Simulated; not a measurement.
Consider VN in the rock salt structure (space group Fm-3m, No. 225; a = 4.1048 Å; ferromagnetic).

The other end (x = 1) is TaN in the rock salt structure (space group Fm-3m, No. 225): 10.62 Å³/atom, gap zero; this end may not be an ambient phase.

Level of theory: r2SCAN, PAW, 500 eV (scalar-relativistic without spin-orbit coupling), earlier PAW set.

For the base:

- Magnetic state = ferromagnetic
- Largest site moment = 0.30 μB

Modification: Ta replaces 75.0 % of the V, ordered in a cell of 8 atoms (starting symmetry C2/m) and fully relaxed.

Starting cell:

```
Ta3VN4
1.0
    0.00000    -2.16338    -2.16338
   -2.16338    -2.16338     4.32676
   -4.32676     2.16338    -2.16338
N V Ta
4 1 3
Direct
  0.00000   0.00000   0.00000
  0.50000   0.00000   0.50000
  0.75000   0.50000   0.25000
  0.25000   0.50000   0.75000
  0.87500   0.75000   0.62500
  0.37500   0.75000   0.12500
  0.62500   0.25000   0.87500
  0.12500   0.25000   0.37500
```

Question: Estimate the effect on the magnetic state, mixing energy, mean first-shell distances and largest site moment.

Answer: The magnetic state is still ferromagnetic; the mixing energy is -0.08 eV/atom (to 0.01 eV only: unlike meshes or grids); the mean first-shell distances is V–N 2.156 Å (end compound 2.052 Å), Ta–N 2.198 Å (end compound 2.198 Å); the largest site moment rises by 1.37 μB, from 0.30 μB to 1.67 μB.

Real VN is a non-magnetic metal that superconducts at low temperature; its ferromagnetism here comes from r2SCAN, which tends to overstate magnetism in metals, so the moment of the mixed cell may be overstated too. Other magnetic orders were not ruled out. These are small ordered cells, not random alloys; other orderings at the same x differ. No phonon test of stability was made. Starting moments died away, wholly or in part, for the base; another magnetic solution may exist. Spin-polarised in the final run: Ta3VN4 and base; the other runs are not. This is not the structure that TaN has at room temperature and ambient pressure.
